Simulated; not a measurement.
# InP in the zinc blende structure (space group F-43m, No. 216)

```yaml
crystal:
  lattice:
    - [0.00000, 2.97990, 2.97990]
    - [2.97990, 0.00000, 2.97990]
    - [2.97990, 2.97990, 0.00000]
  atoms:
    - { symbol: P, position: [0.75000, 0.75000, 0.75000] }
    - { symbol: In, position: [0.00000, 0.00000, 0.00000] }
```

All numbers come from plane-wave PAW DFT at the PBE level (unnamed code 420 eV), no spin-orbit coupling, earlier PAW set. Settings: 10×10×10 k-points, 0.05 eV Fermi–Dirac smearing.

```json
{
 "volume_per_atom": "26.46 Å³",
 "density": "4.57 g/cm³",
 "band_gap": "0.44 eV, direct at Γ",
 "Electron mass (principal values)": "0.037 mₑ",
 "Hole mass (degenerate bands, along [100])": "0.037, 0.46, 0.46 mₑ",
 "Lowest conduction-band minima above the VBM": "Γ 0.44 eV; L along ⟨111⟩ 1.38 eV; X along ⟨100⟩ 1.85 eV",
 "total_energy": "-3177.038 eV/atom (σ→0; compares only within this code and set-up)"
}
```

Effective masses come from finite differences of ±0.01 Å⁻¹. No phonon test of stability was made.
